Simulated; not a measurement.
**The (111) surface of silicon, no caps (bottom of the slab: built like the top, H on every dangling bond, free)**

These are PBE (plane waves to 420 eV, PAW) values and carry that method's errors.

Model: 36-atom slab, 11.7 Å thick at the start with caps and adatoms (thin: gaps and levels are the slab's own), 5x5x1 mesh, Fermi-Dirac 0.025 eV, dipole correction, 8 atoms held, the rest relaxed; symmetry of the start imposed; no spin (in PBE a spin-polarised start ends 0.25 eV a cell lower), no spin-orbit, no U. The slab shows no gap on its mesh. In PBE it lies 0.06 eV a 1x1 cell over the lowest computed structure of the same composition (no caps, spin-polarised start).

```yaml
work_function_of_the_top_face: 4.60 eV
energy_released_by_relaxation: 0.27 eV
cost: roughly 5 core-minutes
```
